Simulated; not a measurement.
Consider this model of silicon, C interstitial. The frame is taken from a snapshot of dynamics held at 500 K (mean kinetic temperature of the stretch 506 K), run with the CHGNet potential and a short-range wall. The name is that of the starting crystal, which the dynamics can distort; the cell is held at a set size, which can lie a per cent or two off the relaxed lattice, and any defect was built in by hand and is neutral. The stretch lasted under a few ps.

```
CSi64
1.0
   10.83733     0.00000     0.00000
    0.00000    10.83733     0.00000
    0.00000     0.00000    10.83733
Si C
64 1
Cartesian
 10.76877   0.06174   2.61181
  1.52638   4.08111   1.30237
  0.06635   2.54347   0.09202
  1.21275   1.40027   3.88045
  2.82668   0.19020  10.71310
  4.27428   4.04650   4.18940
  2.96691   2.85513   2.82426
  4.14540   1.32254   1.40384
  0.03549  10.65681   8.42041
  1.09628   4.04301   6.71172
 10.53476   2.58778   5.56079
  1.31633   1.39051   9.40020
  2.71769   0.08322   5.42999
  4.14610   3.64136   9.40513
  2.58503   2.84381   7.99757
  3.82190   1.40505   6.89449
  0.09444   5.24525   2.79719
  1.48063   9.60768   1.38598
  0.06693   8.08933   0.21900
  1.60209   6.88891   4.17606
  2.83593   5.36861  10.54231
  4.05892   9.56174   4.19679
  2.94972   8.13606   2.63512
  4.01597   6.53881   1.20791
 10.79145   5.56546   7.99596
  1.26425   9.41694   6.73784
  0.06396   8.11603   5.39272
  1.32334   6.83257   9.54327
  2.83083   5.30171   5.51930
  4.05094   9.63987   9.45559
  2.70565   8.22569   8.16252
  3.97121   6.79562   6.96160
  5.39615   0.01552   2.68147
  6.95791   4.06521   1.10161
  5.63708   2.46548   0.00609
  6.64998   1.52828   3.93686
  8.25068   0.07816   0.05279
  9.32046   4.16345   4.04763
  7.90773   2.95351   2.73552
  9.39419   1.59414   1.48004
  5.32721   0.03472   8.04608
  6.67287   4.14625   6.87632
  5.36596   2.45665   5.60157
  6.84190   1.20914   9.39685
  8.17011  10.75607   4.92727
  9.70269   4.01020   9.50372
  8.00569   2.85310   8.35790
  9.24350   1.18862   7.17467
  5.55691   5.38356   2.82691
  6.75981   9.59791   1.37919
  5.53602   8.29683  10.76399
  6.85244   6.80836   4.11660
  8.34676   5.34732  10.72036
  9.67149   9.31038   3.82796
  8.19784   8.01962   2.54260
  9.53696   6.62368   1.41426
  5.40912   5.42544   8.26647
  6.73134   9.30735   6.95791
  5.27090   8.17896   5.40993
  6.70668   6.74698   9.61288
  8.02764   5.43396   5.53382
  9.51019   9.16003   9.55012
  8.12374   8.03774   8.22860
  9.43156   6.82110   6.71116
  7.96670  10.72730   6.69800
```

These are PBE, scalar-relativistic without spin-orbit coupling (plane waves to 420 eV, PAW) values and carry that method's errors. Sampling: a 2×2×2 Γ-centred mesh; Fermi-Dirac width 0.02 eV; no spin polarisation.

What static pressure (without the ions' kinetic part) does the frame have on this sampling and cutoff?

32.1 kbar

Which atoms bear the largest forces, and how large is the r.m.s. force component?

Si24 (3.08 eV/Å along [0.69, 0.60, 0.40]), Si4 (2.84 eV/Å along [0.51, 0.37, 0.78]), Si7 (2.74 eV/Å along [-0.74, -0.45, -0.50]), Si62 (2.71 eV/Å along [0.12, 0.78, 0.62]), Si59 (2.59 eV/Å along [0.73, -0.57, 0.37]), Si14 (2.48 eV/Å along [0.25, 0.92, 0.31]), Si13 (2.45 eV/Å along [-0.96, -0.13, -0.23]), Si26 (2.32 eV/Å along [0.45, 0.79, 0.40]). The r.m.s. component is 0.94 eV/Å.
